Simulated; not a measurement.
For GaSe (R3m, No. 160, 4 atoms in the cell; start mp-11342; a measured phase of this formula has another space group), LDA (PAW) gives:

```
Property                   Result
-------------------  ------------
lattice parameter a       3.714 Å
lattice parameter c      23.454 Å
cohesive energy      4.03 eV/atom
```

What does PBE-D3(BJ) (plane waves, PAW) give for the same quantities?


- lattice constant a: 3.772 Å (increases by 1.6 %)
- lattice parameter c: 23.806 Å (goes up by 1.5 %)
- cohesive energy: 3.49 eV/atom (shrinks by 0.54 eV/atom)

Changes are worked out from the printed values.

Unless a cell is named, each level is at its own relaxed cell (LDA 23.35, PBE-D3(BJ) 24.45 Å³/atom).

Caveats: the relaxation could not lower the start's symmetry, so the cell can be a saddle point above a distorted one (LDA, PBE-D3(BJ)). The program's density-functional and Hartree–Fock values are scalar-relativistic unless marked +SOC, with PAW data made under PBE.

A start named mp-… is a Materials Project structure, which need not be a measured phase.
